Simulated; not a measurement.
Consider a 16-atom cell of (K,Rb)Cl started in the rock salt structure, site fractions K 0.750, Rb 0.250, short-range order -0.11 among the nearest mixed sites of the first mixed sublattice (0 is random, a negative value favours unlike neighbours), space group Cmmm at the end, an ordered arrangement that its symmetry holds. Its relaxed structure:

```yaml
crystal:
  lattice:
    - [0.00001, 6.46010, 6.45984]
    - [6.46010, 0.00001, 6.45984]
    - [6.46011, 6.46011, 0.00000]
  atoms:
    - { symbol: K, position: [0.00000, 0.00000, 0.00000] }
    - { symbol: K, position: [0.00000, 0.00000, 0.50000] }
    - { symbol: Rb, position: [0.00000, 0.50000, 0.00000] }
    - { symbol: Rb, position: [0.00000, 0.50000, 0.50000] }
    - { symbol: K, position: [0.50000, 0.00000, 0.00000] }
    - { symbol: K, position: [0.50000, 0.00000, 0.50000] }
    - { symbol: K, position: [0.50000, 0.50000, 0.00000] }
    - { symbol: K, position: [0.50000, 0.50000, 0.50000] }
    - { symbol: Cl, position: [0.25755, 0.24245, 0.25000] }
    - { symbol: Cl, position: [0.25755, 0.24245, 0.75000] }
    - { symbol: Cl, position: [0.25372, 0.75372, 0.24628] }
    - { symbol: Cl, position: [0.25372, 0.75372, 0.74628] }
    - { symbol: Cl, position: [0.74628, 0.24628, 0.25372] }
    - { symbol: Cl, position: [0.74628, 0.24628, 0.75372] }
    - { symbol: Cl, position: [0.74245, 0.75755, 0.25000] }
    - { symbol: Cl, position: [0.74245, 0.75755, 0.75000] }
```

Computed with PBE (plane waves to 420 eV, PAW). No spin–orbit coupling; PBE gaps are too small against experiment. Its k-point mesh 4×4×4, Fermi–Dirac width 0.01 eV.

Work out the alloy's volume per atom and bond lengths from the cell above, and predict its gap.


- volume per atom: 33.70 Å³
- Cl–K bonds (within 1.22 times the sum of covalent radii): 3.214 Å on average, from 3.182 to 3.231 (36)
- Cl–Rb bonds (within 1.22 times the sum of covalent radii): 3.279 Å on average, from 3.278 to 3.279 (12)
- PBE gap over the mesh and listed points off it: 4.97 eV
